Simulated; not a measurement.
# Hops of interstitial Cu in alpha quartz, charge state +1

System: interstitial Cu in alpha quartz (charge state +1). The numbers are results of PBE, PAW (plane waves to 420 eV), not measurements.

Settings: 243 host sites, the relaxed PBE lattice, the Γ point alone, smearing 0.01 eV, spin-restricted, no image-charge correction. No zero-point or tunnelling terms. The charge state is imposed; whether it is stable for some Fermi level was not computed. Sites that were not tried may lie lower.

Barriers: single points on a 2×2×2 k-point mesh shifted by half a step along c at the bands' geometries.

| Route | Start site over the lowest site run (eV) | Hop (Å) | Forward barrier (eV) | Backward barrier (eV) | Neighbours at the start | Neighbours at the saddle | Saddle order | Forward, on the band's own sampling (eV) |
|---|---|---|---|---|---|---|---|---|
| one Cu atom jumps by itself | 0.00 | 1.89 | 0.09 | 0.09 | 2 O at 1.90 Å | O at 2.00, O at 2.08, O at 2.09, O at 2.31 Å | inconclusive | 0.09 |
| one Cu atom jumps by itself | 0.00 | 1.15 | 0.09 | 0.02 | 2 O at 1.90 Å | O at 2.00, O at 2.08, O at 2.09, O at 2.30 Å | inconclusive | 0.09 |

Paths come from nudged elastic bands with a climbing image. The 1.15 Å hop ends on a higher site. Both hops' saddles have nearly the same energy and neighbours, so they are probably the same saddle, and the 1.89 Å hop between two equivalent lowest sites is probably not a single step but runs by way of higher sites.   A further band (one Cu atom jumps by itself, 1.81 Å) gave 0.006 eV forward on its own sampling, 0.073 eV above the lowest site run, but the program raised a doubt about the band's end points, so it is not taken as a result.
